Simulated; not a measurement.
Consider the following.

End structure of the (10-10) surface of quartz-type GeO2 (a metastable polymorph) in its 1x1 cell (cut with top plane O, bottom plane O), outermost plane spacing 0.44 Å in the ideal cut (in the relaxation 2 Ge–Ge, 4 Ge–O bonds formed; 2 Ge–O bonds broke):

```
CELL_PARAMETERS angstrom
      5.09018     0.00000     0.00000
      0.00000     5.76742     0.00000
      0.00000     0.00000    27.00000
ATOMIC_POSITIONS crystal
  O  0.22259 0.27680 0.37219
  O  0.12805 0.85340 0.30708
  Ge 0.89150 0.76678 0.35289
  Ge 0.32051 0.99133 0.35599
  O  0.64795 0.97509 0.33812
  O  0.74875 0.50813 0.37358
  O  0.14005 0.82182 0.40122
  Ge 0.95643 0.33805 0.41342
  O  0.07314 0.44099 0.47076
  O  0.73429 0.12108 0.43403
  O  0.53655 0.74523 0.48419
  Ge 0.22026 0.66504 0.50483
  Ge 0.72026 0.00163 0.49517
  O  0.03655 0.92144 0.51581
  O  0.23429 0.54558 0.56597
  O  0.57314 0.22568 0.52924
  Ge 0.45643 0.32862 0.58658
  O  0.64005 0.84484 0.59878
  O  0.24875 0.15854 0.62642
  O  0.14794 0.69158 0.66188
  Ge 0.82051 0.67534 0.64401
  Ge 0.39150 0.89989 0.64711
  O  0.62805 0.81327 0.69292
  O  0.72259 0.38987 0.62781
```

Set-up: 24 atoms, Ge8O16, 10.6 Å thick at the start; mesh 5x5x1; 0.025 eV smearing; dipole correction on; single point; on the structure that PBE left under its start's symmetry; no spin, no spin-orbit, no U.

Give the surface energy (mean of both faces) at the level r2SCAN, at the PBE geometry.

1.17 J/m²

Give the ionisation potential (bulk valence edge below the top vacuum level) at the level r2SCAN, at the PBE geometry.

8.68 eV

What electron affinity (the ionisation potential less the bulk band gap) does r2SCAN, at the PBE geometry give?

4.84 eV
